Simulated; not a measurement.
**Point defects in InN**

Base system: a 16-atom supercell of InN in the wurtzite structure (space group P6_3mc, No. 186; a = 3.581 Å, c = 5.788 Å) at its relaxed geometry.

One neutral defect a cell, atoms relaxed at fixed cell.

The values are results of plane-wave PAW DFT at the PBE level (unnamed code 420 eV), spin-orbit coupling left out, not measurements.

Candidates:
(a) H interstitial (started 2.19 Å from the nearest host atom)
(b) Li interstitial (started 2.19 Å from the nearest host atom)
(c) N interstitial (started 2.29 Å from the nearest host atom)

Base values:

```
Item       Result
--------  -------
Pressure  0.0 GPa
```

**Question.** Order them by pressure, highest first.

**Answer.** (c) N interstitial (started 2.29 Å from the nearest host atom) (7.5 GPa), (b) Li interstitial (started 2.19 Å from the nearest host atom) (4.3 GPa), (a) H interstitial (started 2.19 Å from the nearest host atom) (1.0 GPa)

The cell is small, so the values are those of an ordered compound at a high defect concentration; dilute-limit values will differ. A case with no gap was solved on a k-mesh chosen for an insulator, which is coarse for it. The final runs are not spin-polarised.
